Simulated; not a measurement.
**Hypothetical rock salt YSi: point defects**

Consider a 16-atom supercell of YSi in the rock salt structure (space group Fm-3m, No. 225; a hypothetical phase, not in the database extracts checked) at its relaxed geometry.

```yaml
crystal:
  lattice:
    - [0.00000, 5.81515, 5.81515]
    - [5.81515, 0.00000, 5.81515]
    - [5.81515, 5.81515, 0.00000]
  atoms:
    - { symbol: Si, position: [0.00000, 0.00000, 0.00000] }
    - { symbol: Si, position: [0.00000, 0.00000, 0.50000] }
    - { symbol: Si, position: [0.00000, 0.50000, 0.00000] }
    - { symbol: Si, position: [0.00000, 0.50000, 0.50000] }
    - { symbol: Si, position: [0.50000, 0.00000, 0.00000] }
    - { symbol: Si, position: [0.50000, 0.00000, 0.50000] }
    - { symbol: Si, position: [0.50000, 0.50000, 0.00000] }
    - { symbol: Si, position: [0.50000, 0.50000, 0.50000] }
    - { symbol: Y, position: [0.25000, 0.25000, 0.25000] }
    - { symbol: Y, position: [0.25000, 0.25000, 0.75000] }
    - { symbol: Y, position: [0.25000, 0.75000, 0.25000] }
    - { symbol: Y, position: [0.25000, 0.75000, 0.75000] }
    - { symbol: Y, position: [0.75000, 0.25000, 0.25000] }
    - { symbol: Y, position: [0.75000, 0.25000, 0.75000] }
    - { symbol: Y, position: [0.75000, 0.75000, 0.25000] }
    - { symbol: Y, position: [0.75000, 0.75000, 0.75000] }
```

One neutral defect a cell, atoms relaxed at fixed cell.

All numbers come from an electronic-structure code, PBE, PAW, cutoff 420 eV, no spin-orbit coupling, earlier PAW set.

| variant | pressure | largest displacement of a host atom from its site in the perfect cell |
|---|---|---|
| perfect supercell | 0.0 GPa | – |
| H interstitial (started 2.06 Å from the nearest host atom), symmetric start | 0.2 GPa | 0.09 Å |
| Si vacancy, symmetric start | 0.1 GPa | 0.09 Å |
| Y vacancy | -1.9 GPa | 2.16 Å |
| Si on a Y site (antisite) | -0.9 GPa | 2.27 Å |
| C on a Si site | -2.5 GPa | 0.32 Å |

The cell is small, so the values are those of an ordered compound at a high defect concentration; dilute-limit values will differ. Defects with a symmetric start kept the site's symmetry and may sit on a saddle; the others started slightly shaken. All final runs are without spin polarisation. An odd electron count without spin: Y8Si8H, Y7Si8 and Y7Si9. Y8Si8H, YSi, Y8Si7 and Y7Si9 have a high density of states at the Fermi level and may be magnetic at this level.
